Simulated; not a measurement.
## BaTiO3 under a change: holes 1.0×10^22 cm⁻³

Take BaTiO3 (space group Amm2, No. 38; a = 3.950 Å, b = 5.657 Å, c = 5.678 Å) as the base.

Modification: hole doping at 1.0×10^22 cm⁻³ (0.634 per cell), with a uniform compensating background at fixed cell and a 300 K Fermi–Dirac width.

The values are results of plane-wave PAW DFT at the PBEsol level (unnamed code 420 eV), scalar-relativistic without spin-orbit coupling, not measurements. k-mesh 12×12×12 (Γ-centred); smearing 0.0259 eV (Fermi–Dirac).

```tsv
quantity	base	changed	shift
gap between the host's bands	2.15 eV	2.24 eV	+0.09 eV
gap character	indirect, E₀ → Γ	indirect, E₀ → Γ	–
Fermi level relative to the doped band's edge (positive inside the band; to 0.05 eV)	–	+0.25 eV	–
```

Carriers are added with a uniform compensating background; total energy and stress of such cells depend on the potential's zero and are not compared; many-body gap narrowing is missing at this level. No phonon test of stability was made. The final runs are not spin-polarised. This is not the structure that BaTiO3 has at room temperature and ambient pressure.
